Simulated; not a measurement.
Abridged output:

```
Pseudopotential: Al, paw, valence charge 3
Pseudopotential: B, paw, valence charge 3
Crystal: 2 atoms, lattice volume = 21.153 Å³
Basis set: ecut = 420 eV, 437 PW (Γ), exchange–correlation on 40×40×40 points (8 copies of the dense FFT grid, shifted against one another)
Bands: 7, of which v1, the nominal top of the filled ones, is band 3 counted from 1 (2 counted from 0)
Symmetry: 48 space group operations
k-points: 165 of 4913
Functional: x = pbesol(κ = 0.804, μ = 0.12345679012345678), c = pbesol(β = 0.046)
SCF iter   1: F=—  HF=-675.625492 eV  |F-HF|=—  |Δ(HF+E_count)|=         —  Δρ=6.93e-3  dr2=1.49e-2  ethr=1.77e-3  ⟨swp⟩=4.6  Hψ=8528  notcnv=0
SCF iter   2: F=—  HF=-675.619970 eV  |F-HF|=—  |Δ(HF+E_count)|=   5.52e-3  Δρ=7.00e-4  dr2=4.66e-5  ethr=2.48e-4  ⟨swp⟩=2.0  Hψ=3097  notcnv=0  defer=19
SCF 1 converged in 6 iterations: F = -675.620043 eV  dr2 = 5.76e-14
SCF converged after 6 iterations
Free energy (F): -675.620043 eV
Internal energy: -675.615621 eV  (E = F + TS)
E sigma→0 (E₀):  -675.617832 eV
Entropy (-TS):   -0.004423 eV (-2.211 meV/atom)
Fermi energy:    10.067173 eV
--- Forces (eV/Å), atoms counted from 1 ---
  atom   1  Al    -0.00000000     0.00000000    -0.00000000
  atom   2  B      0.00000000     0.00000000     0.00000000
--- Stress (GPa, compression-positive) ---
        0.004701       0.000000       0.000000
        0.000000       0.004701       0.000000
        0.000000       0.000000       0.004701
  P = ⅓ Tr σ = 0.0047 GPa (0.047 kbar)
```

Problem. What was computed, and what are the main results?

Solution. AlB, 2 atoms in the cell, with PBEsol (plane waves to 420 eV, PAW, scalar-relativistic without spin-orbit coupling). The last SCF converged to F = -675.620043 eV, or -337.8100 eV per atom, at a pressure of 0.00 GPa. The total energy compares only with runs of the same code, potentials and settings.

Whether these cells are dynamically stable was not tested. All final runs are without spin polarisation. The cell was made from AlRu by this change: Ru → B; the result is a hypothetical phase, not in the database extracts checked.
